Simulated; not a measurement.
A user runs the program on a (111) slab of NaCl (cut from a parent of space group no. 225; 24 atoms in the cell) and asks whether the run is sound. The aim is a self-consistent single point with DFT, PBE, plane waves, PAW files.

Cell that was meant: a = 7.7977 Å, b = 7.7977 Å, c = 24.0657 Å, α = 90.00°, β = 90.00°, γ = 60.00°.

Part of the input:

Input:
```yaml
    - { symbol: Cl, position: [0.537224, 0.856388, 0.600548] }
    - { symbol: Cl, position: [0.037224, 0.856388, 0.600548] }
    - { symbol: Cl, position: [0.537224, 0.356388, 0.600548] }
basis:
  ecutwfc: 170.0
kpoints:
  mp_grid: { grid: [4, 4, 1] }
hamiltonian:
```

Log, with long lists cut:

```
   [... lines left out ...]
Bands: 120, of which v1, the nominal top of the filled ones, is band 96 counted from 1 (95 counted from 0)
Symmetry: 24 space group operations
Space group: P3m1 (ITA 156), of the structure as read, at distance tolerance 1.1e-4 Å
k-points: 4 of 16 (time reversal used)
Initial density: superposition of atomic densities (neutral atoms: chi_scale 0, normalization atom)
Initial wavefunctions: pseudopotential atomic-orbital guess
Eigensolver: davidson
Functional: x = pbe(κ = 0.804, μ = 0.2195149727645171), c = pbe(β = 0.06672455060314922)
SCF iter   1: F=—  HF=-30751.244804 eV  |F-HF|=—  |Δ(HF+E_count)|=         —  Δρ=5.01e-2  dr2=4.94e1  ethr=3.10e-3  p=-0.000 e·Å  D=-5.55e-5 V/Å  ΔV_dip=0.00 eV  dr2_dipole=2.29e1  V_vac-E_F(+/−)=6.64/6.64 eV  ⟨swp⟩=9.0  Hψ=2306  notcnv=0  defer=48
all-band conjugate gradients solve this SCF's bands
efield: sawtooth ramp at fractional position 0.9500 (placed from the atoms, in the widest stretch of the axis that holds none …
   [... lines left out ...]
SCF 1 converged in 23 iterations: F = -30733.814804 eV  dr2 = 5.85e-8
Free energy (F): -30733.814804 eV
Internal energy: -30733.686697 eV  (E = F + TS)
E sigma→0 (E₀):  -30733.750751 eV
Entropy (-TS):   -0.128107 eV (-5.338 meV/atom)
Fermi energy:    -2.002802 eV
Dipole field:    D = 0.226387 V/Å  (p = 1.585447 e·Å, saw-weighted, corrected)
Work function:   Φ+ = withheld (plateau slope 1.9e-2 eV/Å)   Φ− = withheld (plateau slope 1.4e-2 eV/Å)
Levels:          The Fermi level and band energies are counted from a zero that moves with the ramp; work functions are not
   [... lines left out ...]
  atom  19  Cl     0.00000000     0.00000000     0.66514917
  atom  20  Cl     0.00000000     0.00000000     0.66514917
  atom  21  Cl     0.00000000    -0.00000000     0.66528045
  atom  22  Cl     0.00000000    -0.00000000     0.66528045
  atom  23  Cl     0.00000000    -0.00000000     0.66528045
  atom  24  Cl     0.00000000    -0.00000000     0.66528045
```

### Question
Is anything amiss in this input, and did it matter?

### Answer
The run is not sound. The fault is a basis or grid far too coarse for these potentials. The error of an incomplete plane-wave basis or grid does not cancel at such settings. To fix it, restore the cutoff that the potentials need and check convergence. The run converged in 23 iterations without an error; against the sound input the free energy rises by 3.75 eV/atom and the largest force goes from 0.678 to 0.715 eV/Å.

An input that runs soundly differs in these lines (not the only fix; some lines may just follow from the change or write a value another way):
```diff
-basis:
-  ecutwfc: 170.0
```

With that input, the run converged in 22 iterations: free energy E − TS (on the zero of these files) -30823.7957 eV; Fermi level (on the code's own zero) -1.95 eV; largest force (vector length) 0.678 eV/Å (DFT, PBE, plane waves, PAW files).

On the sound input: the starting cell comes from a database of computed structures (which also holds hypothetical and non-ambient phases and stackings), without a prior relaxation at this level. The slab is cut from that crystal, and its faces are unrelaxed. Its lattice was rescaled in the plane by a random factor within 2.5 % of one. Spin polarisation is off, though cut faces can carry moments; the slab shows no gap.
